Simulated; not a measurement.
MD of several systems (doped semiconductor melt) near zero pressure, cells of 64 to 64 atoms. Calculation: PBE (plane waves, PAW). The rows are independent simulations of a few picoseconds. On one frame of each DFT run, denser k-meshes moved the pressure by 0.00 to 0.14 GPa and the forces by up to 0.11 eV/Å rms.

| system | density (g/cm³) | V (Å³/atom) | shortest first peak of any element pair's g(r) (Å) | mean frequency of the velocity spectrum, diffusion included (THz) |
|---|---|---|---|---|
| Si15Sb, 1755 K | [?] | [?] | [?] | [?] |
| GaSi15, 2072 K | 2.60 | 19.6 | 2.47 | 4.8 |
| Si15As, 2232 K | [?] | [?] | [?] | [?] |
| Si15B, 1459 K (no melting point cited, so perhaps supercooled) | 2.49 | 18.0 | 1.65 | 6.0 |

Q: What belongs in the gaps?

A: 
- Si15Sb, 1755 K, density (g/cm³): 2.80
- Si15Sb, 1755 K, V (Å³/atom): 20.1
- Si15Sb, 1755 K, shortest first peak (Å): 2.46
- Si15Sb, 1755 K, mean frequency of the velocity spectrum (THz): 5.0
- Si15As, 2232 K, density (g/cm³): 2.50
- Si15As, 2232 K, V (Å³/atom): 20.6
- Si15As, 2232 K, shortest first peak (Å): 2.43
- Si15As, 2232 K, mean frequency of the velocity spectrum (THz): 4.7
